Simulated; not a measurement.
# ZrSe2, response to strain

Base system: ZrSe$_{2}$ in the CdI2 type structure (space group P-3m1, No. 164; layered, stacked along the Cartesian z axis; relaxed with 0.1 eV smearing).

```xyz
3
Lattice="3.6599 0.0000 0.0000 -1.8300 3.1696 0.0000 0.0000 0.0000 5.8413" Properties=species:S:1:pos:R:3 pbc="T T T"
Zr     0.0000     0.0000     0.0000
Se     0.0000     2.1131     1.6084
Se     1.8300     1.0565     4.2329
```

Strains are applied to the cell and any free atomic positions relax.

Level of theory: PBEsol-D3(BJ), scalar-relativistic without spin-orbit coupling.

Notes on the quantities. energy relative to the base: free energy F.

| isotropic strain (%) | energy relative to the base (meV/atom) |
|---|---|
| -2.11 | 14.6 |
| -1.31 | ? |
| 0 | 0.0 |
| 1.47 | 6.1 |
| 4.22 | 45.0 |

Task: Fit ΔE = Aε² + Bε³ (ε in %) to the rows shown and predict the withheld row.

Result: Least squares on the printed values gives A = 3.03 and B = -0.12 meV/atom (largest residual 0.1 meV/atom); this predicts 5.5 meV/atom, and the run gives 5.4 meV/atom, in agreement.

No phonon test of stability was made. The final runs are not spin-polarised.
